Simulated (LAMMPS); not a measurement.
Quenches at 1e+12 K/s across the composition of Fe (bcc) with a share x of Fe sites P; each row starts from a melt at 2100 K and ends at 300 K, at zero pressure.

Level of theory: classical MD, pair style eam/fs, file FeP_mm.eam.fs (LAMMPS).

| x | density | state |
|---|---|---|
| 0.1 | 7.16 g/cm³ (one sample) | glass |
| 0.2 | 6.34 g/cm³ (one sample) | glass |
| 0.25 | 5.90 g/cm³ (one sample) | glass |

Caution: the potential EAM-type FeP_mm.eam.fs is made for dilute P in Fe. All three rows lie outside that range: the steep fall in density with x is a failure of the potential, and real Fe–P glasses with 20 to 25 % P are clearly denser.
